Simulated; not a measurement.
Start from CuPt (space group R-3m, No. 166; a = 2.6985 Å, c = 12.7497 Å (hexagonal axes); a cell from a computed database, its experimental status unchecked).

Calculations: unnamed code, PBEsol, PAW, cutoff 420 eV, without spin-orbit coupling.

For the base:

The c/a ratio is 4.725 and the volume per atom comes out as 13.40 Å³.

Now apply this change: a hydrostatic pressure of 5 GPa.

### Question
How does this affect the c/a ratio and volume per atom?

### Answer
The c/a ratio stays nearly the same (4.725 → 4.718 on a 20×20×20 k-mesh); so small a shift can come from the k-mesh, and its sign is not settled. The volume per atom shrinks by 0.275 Å³, from 13.40 Å³ to 13.13 Å³.

Load acts through the strain it causes; cell and atoms are relaxed under it. Stability against distortions was not tested. No other phases were tried under pressure. All final runs are without spin polarisation.
